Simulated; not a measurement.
## A constructed model of the (111) surface of diamond, (√3x√3)R30° Sn adatom at H3 (bottom of the slab: 3 H on 3 bottom sites)

Computed with PBE (plane waves to 420 eV, PAW).

Slab: 28 atoms, 9.5 Å thick at the start with caps and adatoms (thin: gaps and levels are the slab's own); k 7x7x1, smearing 0.025 eV, dipole-corrected; 6 atoms held, the rest relaxed; held to the start's symmetry, so lower structures may exist; spin-polarised, ending with about 0.2 μB a cell, a value that depends on the mesh; orders that need a larger cell were not tried, no spin-orbit, no U. The slab shows no gap on its mesh. In PBE it lies 0.07 eV a 1x1 cell over the lowest computed structure of the same composition ((√3x√3)R30° Sn adatom at T4).

```yaml
work_function_of_the_top_face: 4.07 eV
energy_released_by_relaxation: 0.32 eV
cost: about 7 core-minutes (a rough figure)
```
